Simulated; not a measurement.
Start from HgS (space group P3_221, No. 154; a = 4.4649 Å, c = 9.7582 Å; made of chains).

The values are results of DFT with PBE, PAW potentials and a 420 eV plane-wave cutoff, spin-orbit coupling left out, not measurements.

Before the change:

The band gap is 1.83 eV and the gap character is indirect, Γ–A (67 % along) → Γ.

One thing is altered: the cell is scaled by 0.9619 in all directions, atoms relaxed at fixed cell.

**Question.** Predict the new band gap.

**Answer.** The band gap falls by 0.33 eV to 1.50 eV.

Spin-orbit coupling, missing from the scalar runs, can matter with Hg. The scaled cell carries an imposed strain. Whether these cells are dynamically stable was not tested. No dispersion term is included, though the crystal is made of layers, chains or molecules, so its spacings can come out too wide.
